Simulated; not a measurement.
## Thickness series in NaCl

The reference is NaCl in the rock salt structure (space group Fm-3m, No. 225; a = 5.6956 Å). Axes: x, y, z lie along the cube axes.

Free-standing slabs (2 atom(s) a layer) normal to the z axis with 15 Å of vacuum; in-plane cell held at bulk.

Computed with PBE, no spin-orbit coupling, earlier PAW set.

Notes on the quantities. layer's space group: with vacuum.

| change | gap character | band gap | layer's space group |
|---|---|---|---|
| base | – | 5.00 eV | – |
| 1 layer | (withheld) | (withheld) | P4/mmm (No. 123) |
| 2 layers | direct at Γ | 4.99 eV | P4/nmm (No. 129) |
| 3 layers | direct at Γ | 4.96 eV | P4/mmm (No. 123) |
| 4 layers | direct at Γ | 4.97 eV | P4/nmm (No. 129) |
| 5 layers | direct at Γ | 4.97 eV | P4/mmm (No. 123) |
| 6 layers | direct at Γ | 4.98 eV | P4/nmm (No. 129) |
| 7 layers | direct at Γ | 4.98 eV | P4/mmm (No. 123) |

Problem. Fill in the withheld entries from the trend.

Solution. 
- 1 layer, gap character: indirect, M → Γ
- 1 layer, band gap: 4.71 eV

Whether these cells are dynamically stable was not tested. k-point labels follow each cell's own Brillouin zone.
